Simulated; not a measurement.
Starting structure for a constructed model of the (100) surface of fcc Pt, a layer of Ru in place of the second plane (bottom of the slab: a bare face, its two planes held).

```
CELL_PARAMETERS angstrom
      2.80721     0.00000     0.00000
      0.00000     2.80721     0.00000
      0.00000     0.00000    26.50000
ATOMIC_POSITIONS crystal
  Pt 0.50000 0.50000 0.31047
  Pt 0.00000 0.00000 0.38538
  Pt 0.50000 0.50000 0.46028
  Pt 0.00000 0.00000 0.53519
  Ru 0.50000 0.50000 0.61236
  Pt 0.00000 0.00000 0.68953
```

Level of theory: PBE (plane waves to 420 eV, PAW).

Model: 6-atom slab, 10.0 Å thick at the start (thin: gaps and levels are the slab's own), 13x13x1 mesh, Fermi-Dirac 0.1 eV, dipole correction, 2 atoms held, the rest relaxed; symmetry of the start imposed; no spin, no spin-orbit, no U. Held atoms (counted from 1): 1, 2.

Question: Which atoms move most when this structure relaxes, how far, and what energy is gained?

Answer: the energy falls by 0.38 eV. It is one candidate, not shown to be the stable structure of the face. Moves over a fifth of the largest (Å, atoms counted from 1):

| atom | Δx | Δy | Δz |
|---|---|---|---|
| Pt6 | 0.00 | 0.00 | -0.37 |
| Ru5 | 0.00 | 0.00 | -0.13 |

Path of the relaxation:

```csv
step,E − E_final (eV),largest force component (eV/Å)
1,0.378,1.682
2,0.037,0.305
3,0.002,0.160
4,0.000,0.015
5,0.000,0.015
```
